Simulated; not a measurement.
Terminations of the (100) surface of rock-salt TiN, measured from the surface 'clean 1x1'. Atoms come from or go to: Al: fcc Al, B: alpha boron, C: graphite, Cu: fcc Cu, Hf: hcp Hf, N: ½ N2(g), Ru: hcp Ru, Sc: hcp Sc, Ta: bcc Ta, Ti: hcp Ti, W: bcc W, Zr: hcp Zr. ΔE is the energy of forming the row's surface from that one (negative: more stable at these reservoirs); the vacuum level's shift is aligned on the shared bottom. No zero-point or thermal terms. These are constructed structures in small cells; real faces may alloy, dewet or reconstruct in larger ones, and not all known structures of the face are among them. Slabs of about 13 Å, Fermi-Dirac smearing of 0.1 eV. Bottom of the slabs: a bare face, its two planes held. Relaxed from the named starts with such symmetry as they have, on meshes of like density; energies extrapolated to zero smearing; spin only where a row says so; no spin-orbit coupling, no U. Brackets mark spin-polarised runs, whose order is one that fits the cell. A dash marks a value that is undefined for that row (no clear gap, or no work function of a gapped slab) or was not read reliably on its mesh.

The numbers are results of PBE (plane waves to 420 eV, PAW), not measurements.

| surface | atoms added per 1x1 | ΔE per 1x1 (eV) | shift of the vacuum level (eV) | work function (eV) |
|---|---|---|---|---|
| a layer of Ti, one atom over each N | +1 Ti | 0.31 | 0.90 | 3.82 |
| B on half the N sites of the top plane, c(2x2) | +0.5 B, -0.5 N | 1.27 | 1.17 | 4.09 |
| Sc on half the Ti sites of the top plane, c(2x2) | +0.5 Sc, -0.5 Ti | ___ | -0.53 | 2.40 |
| Ta on all Ti sites of the top plane | +1 Ta, -1 Ti | 1.45 | 0.06 | 3.04 |
| Hf on all Ti sites of the second plane | +1 Hf, -1 Ti | ___ | -0.07 | 2.86 |
| a layer of Al, one atom over each Ti | +1 Al | 0.98 | 1.33 | 4.28 |
| Zr on all Ti sites of the second plane | -1 Ti, +1 Zr | 0.85 | 0.04 | 2.98 |
| C on all N sites of the second plane | +1 C, -1 N | 1.51 | 0.08 | 3.00 |
| Ru on all Ti sites of the top plane | +1 Ru, -1 Ti | 5.00 | 1.46 | 4.47 |
| a layer of Cu, one atom over each Ti | +1 Cu | 1.47 | 1.26 | 4.19 |
| a layer of Ta, one atom over each N | +1 Ta | 0.98 | 1.68 | 4.59 |
| W on all Ti sites of the top plane | -1 Ti, +1 W | ___ | 0.60 | 3.57 |

Q: Some entries are withheld; supply them.

A: 
- Sc on half the Ti sites of the top plane, c(2x2), ΔE per 1x1 (eV): -0.23
- Hf on all Ti sites of the second plane, ΔE per 1x1 (eV): 0.73
- W on all Ti sites of the top plane, ΔE per 1x1 (eV): 3.44
